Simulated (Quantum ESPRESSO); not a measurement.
A self-consistent single point of KCl (I4mm, 2 atoms in the cell) with Quantum ESPRESSO.

Level of theory: PBE, SSSP 1.1.2 precision (PBE) pseudopotentials (plane waves; Quantum ESPRESSO).

```
CELL_PARAMETERS angstrom
      2.21718    -2.21718     3.13557
      2.21718     2.21718     3.13557
     -2.21718    -2.21718     3.13557
ATOMIC_POSITIONS crystal
  K  0.01595 0.99203 0.99203
  Cl 0.00000 0.50000 0.50000
```

Reference input (self-consistent single point, DFT, PBE, plane waves, PSlibrary PAW (PBE) pseudopotentials): ecutwfc = 50 Ry; ecutrho = 350 Ry; occupations = smearing; smearing = fd; degauss = 0.00147 Ry; potentials = {K: K.pbe-spn-kjpaw_psl.1.0.0.UPF, Cl: Cl.pbe-nl-kjpaw_psl.1.0.0.UPF}; K_POINTS = automatic 3 3 3 0 0 0; conv_thr = 1e-08 Ry; mixing_beta = 0.4. This run's input differs from it in these lines:

```diff
@@ -14,4 +14,4 @@
     ntyp = 2
-    ecutwfc = 50
-    ecutrho = 350
+    ecutwfc = 46
+    ecutrho = 368
     occupations = 'smearing'
@@ -26,3 +26,3 @@
 K     39.0983  K.pbe-spn-kjpaw_psl.1.0.0.UPF
-Cl    35.4500  Cl.pbe-nl-kjpaw_psl.1.0.0.UPF
+Cl    35.4500  Cl.pbe-n-rrkjus_psl.1.0.0.UPF
 ATOMIC_POSITIONS {crystal}
```

Log, with long lists cut:

```
     Self-consistent Calculation

     iteration #  1     ecut=    46.00 Ry     beta= 0.40

     Threshold (ethr) on eigenvalues was too large:
     Diagonalizing with lowered threshold

     total energy              =    -147.89185650 Ry
     estimated scf accuracy    <       0.07186711 Ry

     iteration #  2     ecut=    46.00 Ry     beta= 0.40

     total energy              =    -147.90263757 Ry
     estimated scf accuracy    <       0.00513703 Ry

     iteration #  3     ecut=    46.00 Ry     beta= 0.40

     total energy              =    -147.90378644 Ry
     estimated scf accuracy    <       0.00124579 Ry

   [... 3 blocks of this kind left out ...]

     iteration #  7     ecut=    46.00 Ry     beta= 0.40

     total energy              =    -147.90394771 Ry
     estimated scf accuracy    <       0.00000006 Ry

     iteration #  8     ecut=    46.00 Ry     beta= 0.40
     End of self-consistent calculation

     the Fermi energy is     2.2726 ev

!    total energy              =    -147.90394773 Ry
     estimated scf accuracy    <          9.5E-10 Ry
     smearing contrib. (-TS)   =       0.00000000 Ry
     internal energy E=F+TS    =    -147.90394773 Ry

     convergence has been achieved in   8 iterations

     Forces acting on atoms (cartesian axes, Ry/au):

     atom    1 type  1   force =    -0.00191833    0.00191833    0.00000000
     atom    2 type  2   force =     0.00191833   -0.00191833    0.00000000

     Total force =     0.003837     Total SCF correction =     0.000045

          total   stress  (Ry/bohr**3)                   (kbar)     P=        8.65
   0.00005959  -0.00000233   0.00000000            8.77       -0.34        0.00
  -0.00000233   0.00005959  -0.00000000           -0.34        8.77       -0.00
   0.00000000   0.00000000   0.00005725            0.00        0.00        8.42

   JOB DONE.
```

The run converged in 8 iterations. Against the reference run the pressure stays at 0.87 GPa, the largest force stays at 0.070 eV/Å and the gap on the mesh moves little (5.224 to 5.222 eV).

The starting cell has typed, rounded lattice constants, without a prior relaxation at this level. Its lattice was rescaled by up to half a per cent. One atom was moved a little off its site on purpose.
